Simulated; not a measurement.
**Unnamed-code run on BaCuSb (P3m1, 6 atoms in the cell): self-consistent single point**

Level of theory: LDA (PW92), default PAW files made with PBE (plane waves; the unnamed code).

Input:

Unnamed-code input:
```yaml
crystal:
  lattice:
    - [4.57710900, 0.00000000, 0.00000000]
    - [-2.28855500, 3.96389300, 0.00000000]
    - [0.00000000, 0.00000000, 9.58176000]
  atoms:
    - { symbol: Ba, position_ang: [0.00000000, 0.00000000, 4.84087762] }
    - { symbol: Ba, position_ang: [0.00000000, 0.00000000, 0.00000000] }
    - { symbol: Cu, position_ang: [2.28855662, 1.32129635, 7.18632000] }
    - { symbol: Cu, position_ang: [-0.00000262, 2.64259665, 2.39544000] }
    - { symbol: Sb, position_ang: [-0.00000262, 2.64259665, 7.18632000] }
    - { symbol: Sb, position_ang: [2.28855662, 1.32129635, 2.39544000] }
basis:
  ecutwfc: 420.0
kpoints:
  mp_grid: { grid: [7, 7, 3] }
hamiltonian:
  xc: lda
  pseudopotentials: { kind: paw }
scf:
  occupations: { method: gaussian, width: 0.1 }
output:
  forces: true
  eigenvalues: true
  stress: true
```

Output, abridged:

```
WARN the atoms were moved onto the symmetric positions of the space group found under crystal.symmetry.tolerance 1.0e-5 (fractional …
WARN dft: RAYON_NUM_THREADS=1 ignored (pool sized by the plan → 1); use --threads N
Pseudopotentials: kind: paw
Pseudopotential: Ba, paw, valence charge 10
Pseudopotential: Cu, paw, valence charge 19
Pseudopotential: Sb, paw, valence charge 15
Crystal: 6 atoms, lattice volume = 173.844 Å³
Basis set: ecut = 420 eV, 3423 PW (Γ)
Bands: 53, of which v1, the nominal top of the filled ones, is band 44 counted from 1 (43 counted from 0)
Symmetry: 6 space group operations
Space group: P3m1 (ITA 156), of the structure as read, at distance tolerance 5.6e-5 Å
k-points: 20 of 147 (time reversal used)
PAW frozen core: Ba, regenerated for the run's functional, and the local potential with it
PAW frozen core: Cu, regenerated for the run's functional, and the local potential with it
PAW frozen core: Sb, regenerated for the run's functional, and the local potential with it
Initial density: superposition of atomic densities (neutral atoms: chi_scale 0, normalization atom), corrected by the library's trained network
Initial wavefunctions: pseudopotential atomic-orbital guess
Eigensolver: davidson
Functional: x = slater, c = lda
SCF iter   1: F=—  HF=-37346.406313 eV  |F-HF|=—  |Δ(HF+E_count)|=         —  Δρ=7.24e-3  dr2=4.06e-2  ethr=1.77e-3  ⟨swp⟩=9.5  Hψ=5257  notcnv=0  defer=2
all-band conjugate gradients solve this SCF's bands
preconditioner: auto → Kerker (q_TF=auto, 2.436 Å⁻¹)
SCF iter   2: F=—  HF=-37346.403109 eV  |F-HF|=—  |Δ(HF+E_count)|=   3.20e-3  Δρ=5.06e-3  dr2=4.41e-2  ethr=4.61e-5  ⟨swp⟩=2.0  Hψ=2203  notcnv=0  defer=32
SCF iter   3: F=—  HF=-37346.396346 eV  |F-HF|=—  |Δ(HF+E_count)|=   6.76e-3  Δρ=3.17e-3  dr2=1.02e-2  ethr=4.61e-5  ⟨swp⟩=2.0  Hψ=1952  notcnv=0  defer=32
SCF iter   4: F=—  HF=-37346.393697 eV  |F-HF|=—  |Δ(HF+E_count)|=   2.65e-3  Δρ=9.59e-4  dr2=2.17e-3  ethr=1.16e-5  ⟨swp⟩=2.0  Hψ=1842  notcnv=0  defer=32
SCF iter   5: F=—  HF=-37346.393277 eV  |F-HF|=—  |Δ(HF+E_count)|=   4.20e-4  Δρ=8.84e-4  dr2=9.32e-4  ethr=2.46e-6  ⟨swp⟩=2.0  Hψ=1589  notcnv=0  defer=32
SCF iter   6: F=—  HF=-37346.393105 eV  |F-HF|=—  |Δ(HF+E_count)|=   1.72e-4  Δρ=4.04e-4  dr2=3.01e-4  ethr=1.06e-6  ⟨swp⟩=2.0  Hψ=1874  notcnv=0  defer=32
SCF iter   7: F=—  HF=-37346.393051 eV  |F-HF|=—  |Δ(HF+E_count)|=   5.45e-5  Δρ=1.48e-4  dr2=5.55e-5  ethr=3.42e-7  ⟨swp⟩=2.0  Hψ=1544  notcnv=0  defer=32
SCF iter   8: F=—  HF=-37346.393197 eV  |F-HF|=—  |Δ(HF+E_count)|=   1.47e-4  Δρ=4.39e-5  dr2=7.26e-6  ethr=6.30e-8  ⟨swp⟩=2.0  Hψ=1594  notcnv=0  defer=28
SCF iter   9: F=—  HF=-37346.393196 eV  |F-HF|=—  |Δ(HF+E_count)|=   8.85e-7  Δρ=2.22e-5  dr2=2.19e-6  ethr=8.25e-9  ⟨swp⟩=2.0  Hψ=1745  notcnv=0  defer=28
SCF iter  10: F=—  HF=-37346.393196 eV  |F-HF|=—  |Δ(HF+E_count)|=   3.14e-7  Δρ=1.20e-5  dr2=5.59e-7  ethr=2.49e-9  ⟨swp⟩=2.0  Hψ=1271  notcnv=0  defer=26
SCF iter  11: F=—  HF=-37346.393196 eV  |F-HF|=—  |Δ(HF+E_count)|=   4.16e-8  Δρ=7.35e-6  dr2=1.73e-7  ethr=6.35e-10  ⟨swp⟩=2.0  Hψ=1385  notcnv=0  defer=24
SCF iter  12: F=-37346.393196 eV  HF=-37346.393196 eV  |F-HF|=2.53e-8  |Δ(HF+E_count)|=   2.44e-8  Δρ=2.93e-6  dr2=2.68e-8  ethr=1.14e-10  ⟨swp⟩=11.4  Hψ=5086  notcnv=0
SCF 1 converged in 12 iterations: F = -37346.393196 eV  dr2 = 2.68e-8
SCF converged after 12 iterations
Free energy (F): -37346.393196 eV
Harris-Foulkes:  -37346.393196 eV  (|F-HF|=2.53e-8)
Internal energy: -37346.386926 eV  (E = F + TS)
E sigma→0 (E₀):  -37346.390061 eV
Entropy (-TS):   -0.006270 eV (-1.045 meV/atom)
Fermi energy:    9.805782 eV
--- Per-component energies (eV) ---
  E_band       = -1382.455270
  E_kinetic    = 1358.519616
  E_local      = -16159.419329  (includes V_loc(G=0)·N_el)
  E_nonlocal   = 1651.930097
  E_hartree    = 7228.682363
  E_xc         = -787.027650
  E_vxc        = -696.720217  (∫ρ·V_xc dr)
  E_paw        = -22167.006385  (= ΣΔE_a)
  E_vpaw       = -1994.141848  (= ΣTr[D̂ρ^β])
  E_aug_tail   = 0.000411  (compensation charges beyond the density's cutoff)
  E_ewald      = -8474.648048
  E_core_change = 2.581998  (= ΣΔE_core)
  E_smearing   = -0.006270  (= −TS)
  E_closure    = 0.000000  (closes the sum)
  Σ components = -37346.393196   (vs F -37346.393196, Δ=0.00e0)
--- Forces (eV/Å), atoms counted from 1 ---
  atom   1  Ba     0.00000000     0.00000000    -0.19518158
  atom   2  Ba    -0.00000000    -0.00000000     0.07448522
  atom   3  Cu    -0.00000000    -0.00000000     0.01749881
  atom   4  Cu     0.00000000     0.00000000     0.01408641
  atom   5  Sb     0.00000000     0.00000000     0.04717239
  atom   6  Sb     0.00000000     0.00000000     0.04193836
  max |Σ_I F_I| component: 3.90e-7 eV/Å
--- Stress (GPa, compression-positive) ---
       -3.567490      -0.000000       0.000000
       -0.000000      -3.567490       0.000000
        0.000000       0.000000      -2.804798
  P = ⅓ Tr σ = -3.3133 GPa (-33.133 kbar)
  The stress holds the Pulay correction. Without it, at fixed plane waves, as pw.x and ABINIT print it: P = -3.3396 GPa
--- Band table (eV; the first three rows and the last of 20) ---
  k-point 0: bands = ["-102.0576", "-101.9596", "-59.9002", "-59.8752", "-59.8752", "-59.8010", "-59.7777", "-59.7777", "-18.5408", "-18.5408", "-18.5109", "-18.5109", "-18.5057", "-18.4695", "-18.4695", "-18.4432", "-18.4432", "-18.4404", [...]
  k-point 1: bands = ["-102.0576", "-101.9596", "-59.9002", "-59.8752", "-59.8752", "-59.8010", "-59.7777", "-59.7777", "-18.5408", "-18.5408", "-18.5109", "-18.5109", "-18.5056", "-18.4695", "-18.4695", "-18.4432", "-18.4432", "-18.4404", [...]
  k-point 2: bands = ["-102.0576", "-101.9596", "-59.9002", "-59.8752", "-59.8752", "-59.8010", "-59.7777", "-59.7777", "-18.5416", "-18.5404", "-18.5132", "-18.5109", "-18.5052", "-18.4704", "-18.4692", "-18.4458", "-18.4433", "-18.4398", [...]
  k-point 19: bands = ["-102.0576", "-101.9595", "-59.9002", "-59.8752", "-59.8752", "-59.8010", "-59.7777", "-59.7777", "-18.5440", "-18.5400", "-18.5234", "-18.5114", "-18.5029", "-18.4721", "-18.4688", "-18.4552", "-18.4438", "-18.4373", [...]
```

The run converged in 12 iterations.

The starting cell comes from a database of computed structures (which also holds hypothetical and non-ambient phases and stackings), without a prior relaxation at this level. Its lattice was rescaled by up to half a per cent. One atom was moved a little off its site on purpose. Spin-orbit coupling is off. Spin polarisation is off. With a pressure of about -3 GPa the cell is away from its equilibrium volume at this level. The unnamed code's pressure includes its estimate of the finite-basis (Pulay) stress. The run gives no clean gap (levels at the Fermi energy touch, overlap or are partly filled at this smearing), which alone does not show that the compound is a metal.
